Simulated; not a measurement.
AlAs with two functionals, Al → Ga

Base system: AlAs in the zinc blende structure (space group F-43m, No. 216; a = 5.728 Å).

(Cell as relaxed with PBE.)

Levels (PAW, earlier PAW set): PBE (420 eV, scalar-relativistic without spin-orbit coupling); r2SCAN (500 eV, scalar-relativistic without spin-orbit coupling).

Each level relaxes its own structure.

```json
[
 {"base": "volume per atom", "PBE": "23.49 Å³", "r2SCAN": "22.86 Å³"},
 {"base": "lattice parameter a", "PBE": "5.728 Å", "r2SCAN": "5.677 Å"},
 {"base": "band gap", "PBE": "1.50 eV", "r2SCAN": "1.81 eV"}
]
```

It is then changed as follows: every Al is replaced by Ga; the structure is relaxed again.

```json
[
 {"quantity": "band gap", "PBE": "0.16 eV", "r2SCAN": "(withheld)"},
 {"quantity": "shift of the gap caused by the change", "PBE": "-1.34 eV", "r2SCAN": "(withheld)"},
 {"quantity": "lattice parameter a", "PBE": "5.746 Å", "r2SCAN": "(withheld)"},
 {"quantity": "gap character", "PBE": "direct at Γ", "r2SCAN": "(withheld)"}
]
```

Task: Given the PBE results, estimate those of r2SCAN.

Result: 
- band gap, r2SCAN: 0.97 eV
- shift of the gap caused by the change, r2SCAN: -0.85 eV
- lattice parameter a, r2SCAN: 5.666 Å
- gap character, r2SCAN: direct at Γ

PBE's band gap lies 0.81 eV below r2SCAN's; PBE's shift of the gap caused by the change lies 0.499 eV below r2SCAN's; PBE's lattice parameter a lies 0.080 Å above r2SCAN's (1.4 %); the two agree on the gap character. Neither level is exact; r2SCAN is the comparison here, not a measurement.

Stability against distortions was not tested. A zero or small gap of GaAs can be the functional's error rather than a property of the material.
